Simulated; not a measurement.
**Response to strain and stress in TiNi**

Consider TiNi in the orthorhombic Cmcm (B33-type) structure (4 atoms a cell; not spin-polarised; relaxed with 0.1 eV smearing). The relaxation began from a monoclinic P2₁/m cell and ended here; the phases usually observed are the monoclinic B19′ martensite and the cubic B2 austenite.

```yaml
crystal:
  lattice:
    - [2.88426, 0.00000, 0.00003]
    - [0.00000, 3.97343, 0.00000]
    - [-1.44117, 0.00000, 4.64052]
  atoms:
    - { symbol: Ti, position: [0.64336, 0.75000, 0.78684] }
    - { symbol: Ti, position: [0.35664, 0.25000, 0.21316] }
    - { symbol: Ni, position: [0.91552, 0.75000, 0.33094] }
    - { symbol: Ni, position: [0.08448, 0.25000, 0.66906] }
```

Cartesian axes are those of the cell as printed.

Atoms relax in every strained cell; under biaxial strain the out-of-plane vector relaxes, under stress the whole cell.

Method: PBEsol, PAW, 420 eV (without spin-orbit coupling).

Notes on the quantities. energy relative to the base: free energy F.

```json
[
 {"change": "base", "volume per atom": "13.30 Å³", "pressure": "0.0 GPa", "energy relative to the base": "0 meV/atom"},
 {"change": "biaxial strain +1.13 %, plane normal [001]", "volume per atom": "13.45 Å³", "pressure": "-1.7 GPa", "energy relative to the base": "–"},
 {"change": "isotropic strain −1.04 %", "volume per atom": "12.89 Å³", "pressure": "5.7 GPa", "energy relative to the base": "+7.1 meV/atom"},
 {"change": "isotropic strain −0.95 %", "volume per atom": "12.92 Å³", "pressure": "5.2 GPa", "energy relative to the base": "+5.9 meV/atom"},
 {"change": "uniaxial strain ε_zz = −1.86 %", "volume per atom": "13.05 Å³", "pressure": "3.5 GPa", "energy relative to the base": "+4.0 meV/atom"},
 {"change": "uniaxial strain ε_zz = +4.48 %", "volume per atom": "13.89 Å³", "pressure": "-6.7 GPa", "energy relative to the base": "+20 meV/atom"}
]
```

The k-mesh was 20×14×12, Γ-centred. Relaxations can't break the symmetry they start with, and stability was not tested. The cell may lie outside the range where this phase exists. The seeded moments were lost for the base. Run without spin polarisation: TiNi.
